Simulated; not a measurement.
Input:

```yaml
crystal:
  lattice:
    - [0.00000, 3.05737, 3.05737]
    - [3.05737, 0.00000, 3.05737]
    - [3.05737, 3.05737, 0.00000]
  atoms:
    - { symbol: Zn, position: [0.50000, 0.50000, 0.50000] }
    - { symbol: Te, position: [0.25000, 0.25000, 0.25000] }
```

Calculation: r2SCAN with spin-orbit coupling, rigid bands (plane waves, PAW). How the cell was made: cell and atoms relaxed with r2SCAN.

Task: Predict the hole conductivity mass (n e² τ/σ) at 300 K, by direction if it differs.

Result: 0.48 mₑ.

Task: What conductivity effective mass do dilute electrons have at 300 K?

Result: 0.117 mₑ.

Task: And the band gap?

Result: 1.52 eV at this level; semilocal functionals usually fall short of the measured gap.

Rigid bands, one relaxation time for all states, no polarons.
